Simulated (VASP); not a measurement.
## GaAs: band gap against strain

GaAs (zinc blende, F-43m, 22.018 Å³/atom and stress up to 0.20 GPa in the relaxed cell, cube axes along x, y and z) under an equal strain ε along x and y, with z held. LDA in VASP (plane waves, PAW), 480 eV, 10×10×10 Γ-centred mesh, Gaussian smearing 0.05 eV; ions are relaxed, or left where forces stay under 0.02 eV/Å, within the symmetry of each cell. Gaps are the smallest on the run's k-mesh, which can miss an edge that lies off it, without spin-orbit coupling; in all rows the valence edge lies at Γ and the conduction edge at Γ. Runs with a gap under 0.1 eV are left out.

Here s stands for strain and Eg for gap.

```csv
strain (%),gap (eV)
0.00,0.526
0.50,0.431
1.00,0.337
1.50,0.244
2.00,?
```

Task: Using a straight line, estimate the missing Eg at s = 2.00 from the other rows, showing the fit.

Result: Means: s 0.75000, Eg 0.3845. About the means, the sum of products is -0.23500 and the sum of squares of s is 1.2500; the slope is their ratio. Least squares gives Eg = 0.5255 - 0.18800·s. Residuals (row less fit): 0.0005, -0.0005, -0.0005, 0.0005; standard error 0.0007 (degrees of freedom: 2). Over these rows the gap moves by -18.80 ± 0.06 eV per unit strain. At the withheld row, Eg = 0.5255 - 0.18800 × 2.0 = 0.1495 eV. The calculation gives 0.153 eV, 0.0035 eV above the prediction (0.9 % of the range of Eg in the table). The row lies outside the fitted rows, so this is an extrapolation. From the scatter of the fitted rows alone, a prediction at this place has a standard error of 0.0011 eV, so the miss is 3.2 times that.

Spin-orbit coupling is left out, which can shift this property for GaAs. Rows are the converged runs of the series near zero and its far end; series whose fitted rows scatter by over a few per cent of the range, as at a crossing or softening among them, aren't shown in this form, nor equations of state whose B0' disagrees with the runs' pressures. Most that stay on the fit to the last digits aren't either.
